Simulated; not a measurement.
**Worked sum: formation energy of Au2S (Pn-3m) from the elements**

This concerns the formation energy of Au2S (Pn-3m) from the elements. Reaction: S (Fddd) + 2 Au (fcc) → Au2S (Pn-3m). A negative value means that the right-hand side lies lower. The value is per atom of the solid.

Au2S (Pn-3m), 6 atoms in the cell; this is a structure built by hand that this text hasn't matched to a measured one. Conventional cell: a = b = c = 5.265 Å, α = β = γ = 90.00°.

Setting: static, neutral cells (PAW) whose structures rest at the PBE+D3(BJ) level. The program runs with its default PAW set. Other levels take these structures. The lattices are those relaxed with PBE+D3(BJ), so at other levels the solids can be strained, which adds to the spread. Larger cells are relaxed from a start prepared with the learned potential CHGNet, on a coarser mesh till forces fall under 0.03 eV/Å, which some starts already meet. A dispersion term (D3(BJ), or D4 for r2SCAN) was computed beside these levels and is taken off wherever the name lacks it. The runs are scalar-relativistic, without spin-orbit coupling.

Total energies of the cells in eV, at zero smearing width. They compare only within one column; the weights balance every element.

```json
[
 {"cell": "Au2S (Pn-3m)", "atoms": "6", "weight": "+16", "r2SCAN": "-54466.33106", "LDA": "-53198.45370"},
 {"cell": "S (Fddd)", "atoms": "32", "weight": "−1", "r2SCAN": "-28985.86311", "LDA": "-27823.41661"},
 {"cell": "Au (fcc)", "atoms": "1", "weight": "−64", "r2SCAN": "-13163.50660", "LDA": "-12864.93901"}
]
```

r2SCAN: 16 × (-54466.33106) − (-28985.86311) − 64 × (-13163.50660) = -11.011 eV; dividing by 96 atoms gives -0.11 eV/atom.

LDA: 16 × (-53198.45370) − (-27823.41661) − 64 × (-12864.93901) = 4.254 eV; dividing by 96 atoms gives 0.04 eV/atom.

What follows from the r2SCAN value: A formula unit of Au2S has 3 atoms, so it forms with -0.1147 × 3 = -0.344 eV, or -33.2 kJ/mol at 96.485 kJ/mol per eV.
